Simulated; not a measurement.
**Point defect Ga vacancy in spinel ZnGa2O4**

These are PBE, PAW (plane waves to 420 eV) values and carry that method's errors. The supercell holds 56 host sites (1×1×1 repeats of the unit cell), with a 2×2×2 Γ-centred k-point sampling for the final energies. Site at the start: the Ga site. Charged cells carry a point-charge image correction with potential alignment at far atoms. Dielectric constants: PBE linear response of the host. A cell of this size leaves errors of a few tenths of an eV.  Spin–orbit coupling is left out. Each state is the lowest found from its start.

```csv
charge,moment (μB),point group,largest move off a lattice site (Å),image correction with alignment (eV),above the lowest spin state (eV)
+1†,4.0,–,0.17,-0.39,0.00
+1†,not spin-polarised,–,0.19,-0.49,0.23
0†,3.0,–,0.18,0.00,0.00
0†,3.0,–,0.18,0.00,0.00
−1,2.0,D3d,0.19,0.65,0.00
−1†,not spin-polarised,–,0.20,0.67,0.14
−2†,1.0,–,0.21,1.59,0.00
−2†,1.0,–,0.21,1.59,0.00
−3,not spin-polarised,D3d,0.22,2.81,0.00
```

† Not settled in this cell, so no level is given: charge +1: a level filled in part, a large or scattered potential alignment, level within 0.1 eV of a band edge or past it; charge 0: a level filled in part, carriers not clearly localised; charge −2: a level filled in part.

Point groups are those of the whole cell at tolerances of 0.03 and 0.1 Å ("near" where only the looser one holds); none is given for unsettled states.

Starting moments that weren't kept: charge +1 began with 2 μB and ended with 4.0; charge 0 began with 1 μB and ended with 3.0; charge −2 began with 3 μB and ended with 1.0.

Flagged in the runs: a doubtful potential alignment, a host whose relaxation on this sampling wasn't shown to rest.

All states together cost roughly 3 core-hours.
